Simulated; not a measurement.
Response to strain in C

The reference is C in the diamond structure (space group Fd-3m, No. 227; a = 3.560 Å).

Strains are applied to the cell and any free atomic positions relax.

Level of theory: r2SCAN, PAW, cutoff 500 eV, no spin-orbit coupling.

Notes on the quantities. energy relative to the base: free energy F.

| case | band gap | electron mass | energy relative to the base | volume per atom |
|---|---|---|---|---|
| base | 4.36 eV | 1.8 mₑ along k, 0.28 mₑ across (off the special points) | 0 meV/atom | 5.64 Å³ |
| isotropic strain −3.00 % | 4.58 eV | 1.6 mₑ along k, 0.27 mₑ across (off the special points) | +70 meV/atom | 5.15 Å³ |
| isotropic strain −2.50 % | ? | 1.6 mₑ along k, 0.28 mₑ across (off the special points) | +48 meV/atom | 5.23 Å³ |
| isotropic strain −2.00 % | 4.51 eV | 1.7 mₑ along k, 0.27 mₑ across (off the special points) | ? | 5.31 Å³ |
| isotropic strain −1.50 % | 4.47 eV | 1.6 mₑ along k, 0.27 mₑ across (off the special points) | +17 meV/atom | 5.39 Å³ |
| isotropic strain −1.00 % | 4.44 eV | 1.6 mₑ along k, 0.27 mₑ across (off the special points) | +7.3 meV/atom | 5.47 Å³ |
| isotropic strain −0.50 % | 4.40 eV | 1.6 mₑ along k, 0.27 mₑ across (off the special points) | +1.8 meV/atom | 5.56 Å³ |

### Question
Complete the table.

### Answer

- isotropic strain −2.50 %, band gap: 4.55 eV
- isotropic strain −2.00 %, energy relative to the base: +30 meV/atom

Effective masses come from finite differences of ±0.01 Å⁻¹. The uneven changes of the electron mass along k, between 1.6 and 1.8 mₑ, are numerical scatter and show no trend with strain. Along k means along the line from Γ to the band edge. Stability against distortions was not tested.
